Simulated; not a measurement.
Consider a (001) superlattice of 14 layers of CaO and 2 of YN (both in the rock salt type), in-plane lattice that of YN; the cell holds Ca14O14Y2N2.

All values below come from PBE (plane waves to 420 eV, PAW). No spin–orbit coupling; PBE gaps are too small against experiment. Its k-point mesh 9×9×1, Fermi–Dirac width 0.01 eV.

Task: Predict its period and gap.

Result: 
| Quantity | Value |
|---|---|
| period | 38.45 Å |
| in-plane lattice vector | 3.469 Å |
| strain of bulk CaO held on this lattice, in plane and along the normal | +1.55 %, then -0.88 % |
| PBE gap of the superlattice over the mesh and listed points off it | 0.71 eV |
